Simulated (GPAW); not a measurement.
Input and output of a self-consistent single point for the (001) slab of La (cut from a parent of space group no. 194; 4 atoms in the cell) (GPAW).

Computed with PBE, GPAW PAW datasets PBE (gpaw-data 1.0.1) (plane waves; GPAW).

```xyz
4
Lattice="3.8354 0.0000 0.0000 -1.9177 3.3216 0.0000 0.0000 0.0000 23.0310" Properties=species:S:1:pos:R:3 pbc="T T T"
La     0.0000     0.0000    16.0310
La     0.0000     0.0000    10.0103
La     0.0000     2.2144     7.0000
La     1.9177     1.1072    13.0206
```

Reference input (self-consistent single point, DFT PBE, plane waves, GPAW PAW datasets PBE (gpaw-data 1.0.1)): mode = pw; ecut = 850 eV; xc = PBE; kpts = 10 10 1; mesh shift (steps) = 0 0 0; occupations.name = methfessel-paxton; occupations.width = 0.272 eV; occupations.order = 0; nbands = -10; convergence.density = 1e-05 e/electron; symmetry.symmorphic = false; symmetry.tolerance = 0.0005. This run's input differs from it in these lines:

```diff
@@ -16,3 +16,3 @@
             xc='PBE',
-            kpts={'size': (10, 10, 1), 'gamma': True},
+            kpts={'size': (6, 6, 1), 'gamma': True},
             occupations={'name': 'methfessel-paxton', 'width': 0.272, 'order': 0},
```

The program printed (abridged):

```
     iter     time        total  log10-change:
                         energy   eigst   dens
iter:   1 --:--:--   -18.957693
iter:   2 --:--:--   -18.383649   -0.23  -1.07
iter:   3 --:--:--   -18.268775   -0.78  -1.16
iter:   4 --:--:--   -18.671017   -0.58  -1.21
iter:   5 --:--:--   -18.083734   -0.28  -1.08
iter:   6 --:--:--   -18.081537   -0.78  -1.29
iter:   7 --:--:--   -17.891205   -0.80  -1.32
iter:   8 --:--:--   -17.801650   -1.18  -1.57
iter:   9 --:--:--   -17.805475   -1.57  -2.05
iter:  10 --:--:--   -17.804973c  -1.80  -2.12
iter:  11 --:--:--   -17.803461c  -1.72  -2.20
iter:  12 --:--:--   -17.808033c  -1.98  -2.40
iter:  13 --:--:--   -17.808265c  -2.16  -2.57
iter:  14 --:--:--   -17.809975c  -2.29  -2.59
   [... 39 lines left out ...]
iter:  54 --:--:--   -17.809685c  -6.82  -4.67
iter:  55 --:--:--   -17.809690c  -6.80  -4.64
iter:  56 --:--:--   -17.809689c  -7.11  -4.91
iter:  57 --:--:--   -17.809685c  -7.23  -4.96
iter:  58 --:--:--   -17.809683c  -7.31  -5.04c
iter:  59 --:--:--   -17.809685c  -7.49c -5.12c
Converged after 59 iterations.

Dipole moment: (-0.082722, 0.047760, 0.001189) |e|*Ang

Energy contributions relative to reference atoms: (reference = -924452.490885)

Kinetic:        +22.100050
Potential:      -11.441654
External:        +0.000000
XC:             -26.946017
Entropy (-ST):   -0.267369
Local:           -1.388380
SIC:             +0.000000
--------------------------
Free energy:    -17.943370
Extrapolated:   -17.809685

Showing only first 2 kpts
 Kpt  Band  Eigenvalues  Occupancy
  0    20      3.73253    0.31065
  0    21      3.85770    0.09598
  0    22      4.40271    0.00001
  0    23      4.50652    0.00000

  1    20      3.50894    1.11815
  1    21      3.67675    0.46915
  1    22      3.77443    0.21806
  1    23      3.99929    0.01636

Fermi level: 3.53753

No gap
No difference between direct/indirect transitions
Energy (eV): -17.809685

Forces in eV/Ang:
  0 La    0.00000    0.00000   -0.17966
  1 La    0.00000    0.00000   -0.31519
  2 La   -0.00000   -0.00000    0.24916
  3 La    0.00000    0.00000    0.24487

Stress tensor:
     0.006322    -0.000000     0.000000
    -0.000000     0.006322     0.000000
     0.000000     0.000000     0.003713
Stress (GPa, Voigt): [ 1.0129  1.0129  0.5949  0.      0.     -0.    ]
```

The run converged in 59 iterations. GPAW prints stress with tension positive. Against the reference run the free energy falls by 8.8 meV/atom and the largest force hardly changes (0.309 to 0.315 eV/Å).

The starting cell comes from a database of computed structures (which also holds hypothetical and non-ambient phases and stackings), without a prior relaxation at this level. The slab is cut from that crystal, and its faces are unrelaxed. Its lattice was rescaled in the plane by a random factor within 2.5 % of one. The two faces of this cut differ, and no dipole correction was used.

Cost on one core of a shared machine: roughly 3 min.
